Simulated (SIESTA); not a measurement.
Input and output of a self-consistent single point for the (110) slab of V (cut from a parent of space group no. 229; 9 atoms in the cell) (SIESTA).

Level of theory: GGA PBE, numerical atomic orbitals DZP, PseudoDojo PBE standard norm-conserving potentials (rewritten from UPF to PSML) (SIESTA).

The change in words: 9 atoms deep slab. Reference geometry:
```xyz
3
Lattice="2.6109 0.0000 0.0000 -3.4812 2.4616 0.0000 0.0000 0.0000 18.2636" Properties=species:S:1:pos:R:3 pbc="T T T"
V     -2.6109     1.8462     7.0000
V     -0.8703     0.6154     9.1318
V     -2.6109     1.8462    11.2636
```

Reference input (self-consistent single point, DFT, GGA PBE, numerical atomic orbitals DZP, PseudoDojo PBE standard norm-conserving potentials (rewritten from UPF to PSML)): XC.functional = GGA; XC.authors = PBE; potentials = PseudoDojo PBE standard; PAO.BasisSize = DZP; PAO.EnergyShift = 0.005 Ry; MeshCutoff = 300 Ry; kgrid.MonkhorstPack = 10 10 1; OccupationFunction = MP; OccupationMPOrder = 0; ElectronicTemperature = 100 meV; MaxSCFIterations = 150; SCF.Mixer.Method = Pulay; SCF.Mixer.Weight = 0.25; SCF.Mixer.History = 6. This run's input differs from it in these lines:

```diff
@@ -4,3 +4,3 @@
 
-NumberOfAtoms                3
+NumberOfAtoms                9
 NumberOfSpecies              1
@@ -13,3 +13,3 @@
     -3.481249000    2.461615000    0.000000000
-     0.000000000    0.000000000   18.263601000
+     0.000000000    0.000000000   31.054627000
 %endblock LatticeVectors
@@ -17,5 +17,11 @@
 %block AtomicCoordinatesAndAtomicSpecies
-    -2.610936750    1.846211250    6.999999937  1
-    -0.870312250    0.615403750    9.131800500  1
-    -2.610936750    1.846211250   11.263601063  1
+    -2.610936750    1.846211250    6.999992417  1
+    -0.870312250    0.615403750    9.131799397  1
+    -2.610936750    1.846211250   11.263606377  1
+     1.740624750    0.615403750   13.395506520  1
+    -2.610936750    1.846211250   15.527313500  1
+    -0.870312250    0.615403750   17.659120480  1
+    -2.610936750    1.846211250   19.790927459  1
+     1.740624750    0.615403750   21.922734439  1
+    -2.610936750    1.846211250   24.054634583  1
 %endblock AtomicCoordinatesAndAtomicSpecies
```

The program printed (abridged):

```
        iscf     Eharris(eV)        E_KS(eV)     FreeEng(eV)     dDmax    Ef(eV) dHmax(eV)
   scf:    1   -17272.357067   -17834.552675   -17834.601967  1.380203 -6.110109134.937364
   scf:    2    60693.484732     6713.512252     6713.495735290.952980 -2.380790**********
   scf:    3   -26283.361763   -15859.870668   -15859.952914290.868459 -5.181674438.221214
   scf:    4   -18478.987467   -17940.078142   -17940.157034  0.881959 -5.597510 80.846054
   scf:    5   -17579.351819   -17875.279149   -17875.357899  0.434623 -5.811017133.341358
   scf:    6   -17899.289565   -17944.557103   -17944.634158  0.178936 -5.837265123.619428
   scf:    7   -17452.253368   -17944.074010   -17944.151654  0.573054 -6.187736117.954350
   [... 139 lines left out ...]
   scf:  147   -16706.207074   -17502.065336   -17502.141803  2.078126 -5.989133130.740386
   scf:  148   -13975.803911   -16795.883455   -16795.949194  1.637932 -6.224771303.909610
   scf:  149   -11536.588842   -16038.580426   -16038.648604  1.543479 -6.431476422.871638
   scf:  150   -18036.625533   -17978.296087   -17978.368450  1.203409 -6.295419 58.907346
SCF_NOT_CONV: SCF did not converge in maximum number of steps (required).
SCF_NOT_CONV: SCF did not converge in maximum number of steps (required).
Geom step, scf iteration, dDmax, dHmax:    0   150      1.203409     4.329610
Geom step, scf iteration, dDmax, dHmax:    0   150      1.203409     4.329610

ABNORMAL_TERMINATION
ABNORMAL_TERMINATION
Stopping Program from Node:    0
Stopping Program from Node:    0
```

The run ended unconverged after 150 iterations. 

The starting cell has typed, rounded lattice constants, without a prior relaxation at this level. The slab is cut from that crystal, and its faces are unrelaxed. Its lattice was rescaled by up to half a per cent. The energies in the log belong to an unconverged density and can't be used as results.

Cost on one core of a shared machine: roughly 20 min.
